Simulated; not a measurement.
Starting structure for the (21-32) surface of hcp Lu in its 1x1 cell, outermost plane spacing 0.71 Å in the ideal cut.

```
CELL_PARAMETERS angstrom
      6.49233     0.00000     0.00000
      2.70399     8.46944     0.00000
      0.00000     0.00000    26.50000
ATOMIC_POSITIONS crystal
  Lu 0.61607 0.64643 0.30699
  Lu 0.08037 0.73215 0.33361
  Lu 0.31252 0.02501 0.34692
  Lu 0.77682 0.11073 0.37354
  Lu 0.00897 0.40359 0.38685
  Lu 0.47327 0.48931 0.41348
  Lu 0.70542 0.78217 0.42679
  Lu 0.16972 0.86789 0.45341
  Lu 0.40187 0.16075 0.46672
  Lu 0.86617 0.24647 0.49334
  Lu 0.09831 0.53933 0.50666
  Lu 0.56261 0.62505 0.53328
  Lu 0.79476 0.91791 0.54659
  Lu 0.25906 0.00362 0.57321
  Lu 0.49121 0.29648 0.58652
  Lu 0.95551 0.38220 0.61315
  Lu 0.18766 0.67506 0.62646
  Lu 0.65196 0.76078 0.65308
  Lu 0.88411 0.05364 0.66639
  Lu 0.34841 0.13936 0.69301
```

Computed with PBE (plane waves to 420 eV, PAW).

Set-up: 20 atoms, 10.2 Å thick at the start (thin: gaps and levels are the slab's own); mesh 6x5x1; 0.1 eV smearing; dipole correction on; all atoms relaxed; held to the start's symmetry, so lower structures may exist; no spin, no spin-orbit, no U.

Question: Which atoms move most when this structure relaxes, how far, and what energy is gained?

Answer: the energy falls by 0.27 eV. Moves over a fifth of the largest (Å, atoms counted from 1):

| atom | Δx | Δy | Δz |
|---|---|---|---|
| Lu1 | -0.04 | -0.23 | 0.20 |
| Lu20 | 0.04 | 0.23 | -0.20 |
| Lu2 | 0.00 | 0.01 | 0.15 |
| Lu19 | 0.00 | -0.01 | -0.15 |
| Lu3 | 0.01 | -0.12 | 0.03 |
| Lu18 | -0.01 | 0.12 | -0.03 |
| Lu6 | 0.03 | 0.02 | 0.12 |
| Lu15 | -0.03 | -0.02 | -0.12 |
| Lu5 | 0.08 | 0.00 | 0.07 |
| Lu16 | -0.08 | 0.00 | -0.07 |
| Lu4 | 0.03 | 0.06 | 0.00 |
| Lu17 | -0.03 | -0.06 | 0.00 |

Path of the relaxation:

```
step  E − E_final (eV)  largest force component (eV/Å)
----  ----------------  ------------------------------
1                0.273                           0.465
2                0.026                           0.092
3                0.010                           0.071
4                0.002                           0.032
5                0.000                           0.007
```
